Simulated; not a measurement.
Cost and result by functional for the surface energy of the (001) surface of rutile GeO2 in its 1x1 cell (cut with top plane Ge + 2 O, bottom plane Ge + 2 O), outermost plane spacing 1.45 Å in the ideal cut, in the program (plane waves, PAW). Single points on the PBE structure, on one kind of machine; costs are rough ratios of the slab run's core time (references not counted) to the cheapest single point. r2SCAN's cost holds its higher cutoff (500 against 420 eV). Differences are taken against HSE06 for comparison alone: no measured value is at hand, so the table doesn't rank accuracy. HSE06 ran on a coarser k-mesh, 4x4x1, which lowers its cost; the mesh's effect on the surface energy wasn't tested.

Slab: 27 atoms, Ge9O18, 11.6 Å thick at the start; k 6x6x1, smearing 0.025 eV, dipole-corrected; all atoms relaxed; held to the start's symmetry, so lower structures may exist; no spin, no spin-orbit, no U. These notes are the PBE run's.

```tsv
functional	relative cost	surface energy (J/m²)	less HSE06 (J/m²)
LDA	1	2.60	0.28
PBEsol	1	2.28	-0.04
RPBE	1	1.64	-0.69
r2SCAN	3	2.43	0.10
HSE06	10	2.32	0.00
PBE (the relaxed run's value)	–	1.94	-0.38
```

The values span 0.96 J/m², while the single points' costs differ by a factor of roughly 10. Differences are of unrounded values.

The program is a first-principles code.
